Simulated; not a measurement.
Consider Nb in the bcc (W type) structure (space group Im-3m, No. 229; a = 3.3115 Å; relaxed with 0.1 eV smearing). Axes: x, y, z lie along the cube axes.

Level of theory: PBE, spin-orbit coupling left out.

Now apply this change: the cell is stretched by 3.00 % along z with no lateral relaxation, atoms relaxed at fixed cell.

Question: What happens to the stress?

Answer: The stress (xx, yy, zz, yz, xz, xy; compression positive) is (-3.6, -3.6, -6.8, 0.0, 0.0, 0.0) GPa.

Question: How does this affect the energy relative to the base?

Answer: The energy rises by 12 meV/atom.

The cells carry an imposed strain or load. No phonon test of stability was made. All final runs are without spin polarisation.
